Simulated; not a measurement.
The starting structures come from a database of crystals and need not be the phases stable at ambient conditions.

Here is the system:

```xyz
4
Lattice="4.1681 0.0000 0.0000 0.0000 6.8400 0.0000 2.0841 0.0000 3.6097" Properties=species:S:1:pos:R:3 pbc="T T T"
In     4.1681     3.4186     2.4065
In     2.0841     6.8386     1.2032
P      4.1681     0.8564     2.4065
P      2.0841     4.2764     1.2032
```

Space group of this cell: P6_3mc, wurtzite. The cell is taken as given.

Calculation: r2SCAN (plane waves, PAW).

The current runs along the normal of the first two printed vectors; no spin-orbit coupling. Scaled by the factor s: all lengths (ions clamped). Meshes 8×6×8 and 8×6 across the current in all rows.

```
s     mean pressure (GPa)  slowest mid-gap decay constant κ (1/Å)
----  -------------------  --------------------------------------
0.98                  4.8                                   0.097
1.00                  0.1                                   0.076
1.02                 -3.5                                       ?
```

Question: Take the slope of the slowest mid-gap decay constant κ against ln s from the two given rows, extrapolate to s = 1.02, and say what the run there gives.

Answer: Slope = (0.097 − 0.076) / ln 0.98 = -1.04 1/Å. The line gives 0.076 + (-1.04) × ln 1.02 = 0.055 1/Å. The run gives 0.053 1/Å, 0.002 1/Å under the line, 12 % of the predicted step.
